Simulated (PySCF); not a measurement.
PySCF 2.14.0, MP2 (frozen core)/cc-pvdz: C=C=C1OC[SiH2][Si@@H]1O, 16 atoms. The geometry is a generated start, not checked to be a minimum at this level.

```
Item                                                  Result
-------------------------------  ---------------------------
task                                                     mp2
basis                                                cc-pvdz
two-electron scheme              exact four-centre integrals
frozen core                                             true
mf.init_guess                                minao (default)
mf.DIIS                                      CDIIS (default)
mf.diis_space                                    8 (default)
mf.conv_tol                                  1e-09 (default)
basis functions (reference run)                          160
```

On 4 threads, 1 BLAS thread. Build: conda-forge: OpenMP (GNU), OpenBLAS with its own threads, libcint, Libxc. Each setting ran once; only counts and results are compared.

Values of mol.max_memory tried: 8000 MB, 4000 MB, 2000 MB, 1000 MB, 500 MB, 300 MB, 200 MB.

### Question
What happens as the memory setting falls?

### Answer
It runs down to 200 MB, the lowest tried, with the same result. At 8000 MB: SCF integrals in memory, transformation in memory. From 1000 MB down: SCF integrals in memory, transformation through a file. From 500 MB down: direct SCF, transformation through a file.

```
mol.max_memory                                                    path  peak memory
--------------  ------------------------------------------------------  -----------
8000 MB              SCF integrals in memory, transformation in memory      1.0 GiB
4000 MB              SCF integrals in memory, transformation in memory      1.0 GiB
2000 MB              SCF integrals in memory, transformation in memory      1.0 GiB
1000 MB         SCF integrals in memory, transformation through a file      1.3 GiB
500 MB                       direct SCF, transformation through a file     0.72 GiB
300 MB                       direct SCF, transformation through a file     0.71 GiB
200 MB                       direct SCF, transformation through a file     0.72 GiB
```

Peak memory is the kernel's count for the largest process, libraries included and scratch files not. The peak passes the setting at 1000 MB, 500 MB, 300 MB, 200 MB: it is no hard cap. MP2's transformation through a file may take 2000 MB even at lower settings.
